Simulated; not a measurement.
**(Hf,Ta)O(O,N): HfTa$_{3}$N$_{3}$O$_{5}$**

A 24-atom cell of (Hf,Ta)O(O,N) started in the baddeleyite structure, site fractions Hf 0.250, Ta 0.750, O 0.250, N 0.750, short-range order -0.14 among the nearest mixed sites of the first mixed sublattice (0 is random, a negative value favours unlike neighbours), space group P1 at the end.

The mixing enthalpy is taken against the end members HfO$_{2}$ and TaON in the baddeleyite type (which need not be the stable form of every end member), relaxed in the same cell and mesh.

Methods: PBE (plane waves to 420 eV, PAW); PBE with spin-orbit coupling (plane waves to 420 eV, PAW); HSE06 (plane waves to 420 eV, PAW). Geometries and values that name no level are of the first. Values not marked SOC have no spin–orbit coupling; the runs are not spin-polarised; PBE gaps are too small against experiment. Its k-point mesh 4×4×4, Fermi–Dirac width 0.01 eV. HSE06 ran on meshes of its own (3×3×3); its edges and gaps are taken over the mesh and over extra points off it, mostly where PBE has its edges.

```
Quantity                                                                                               Result
----------------------------------------------------------  -------------------------------------------------
volume per atom                                                                                      11.14 Å³
O–Ta bonds (within 1.22 times the sum of covalent radii)         2.102 Å on average, from 1.993 to 2.248 (25)
N–Ta bonds (within 1.22 times the sum of covalent radii)         2.103 Å on average, from 1.990 to 2.259 (17)
Hf–N bonds (within 1.22 times the sum of covalent radii)          2.210 Å on average, from 2.154 to 2.243 (7)
Hf–O bonds (within 1.22 times the sum of covalent radii)          2.161 Å on average, from 2.074 to 2.284 (7)
mixing enthalpy per site of the first mixed sublattice                                                157 meV
departure of the mean lattice parameter from Vegard's line  under 0.15 %, inside the noise of the relaxations
PBE gap over the mesh and listed points off it                                                        2.16 eV
HSE06 gap (3×3×3 mesh)                                                                                3.27 eV
PBE+SOC gap over the mesh and listed points off it                                                    2.15 eV
```

```xyz
24
Lattice="4.1723 -0.0140 5.1856 -5.0465 5.0950 -0.0124 -5.0544 -5.1029 0.0216" Properties=species:S:1:pos:R:3 pbc="T T T"
Hf    -4.2241     2.3242     3.6884
Ta    -4.2206    -2.8478     3.7278
Ta    -1.6831     2.7814     1.5183
Ta    -1.7276    -2.3679     1.4505
Ta     2.8857    -0.2347     4.0899
Ta    -2.1359    -0.1679     4.0646
Ta    -3.7571     0.2292     1.1060
Hf    -8.8562     0.2293     1.1130
N      1.3810    -1.2656     5.1570
O     -3.5988    -1.3226     5.0047
N     -2.3259     1.3707     0.1246
N     -7.2321     1.2905     0.1064
N     -2.6523     1.1260     2.6439
N     -2.7271    -3.8015     2.7764
N     -3.1001     3.8341     2.4703
O     -3.3028    -1.2775     2.5104
O     -5.0452     1.6579     1.7279
O     -5.0823    -3.4278     1.9081
O     -0.8547     3.4134     3.4175
O     -0.9680    -1.6181     3.3535
O     -5.5031    -0.9119     0.8148
O     -0.4623    -0.9581     0.7722
O     -5.5327     0.8439     4.3981
O     -0.4170     0.8387     4.3934
```
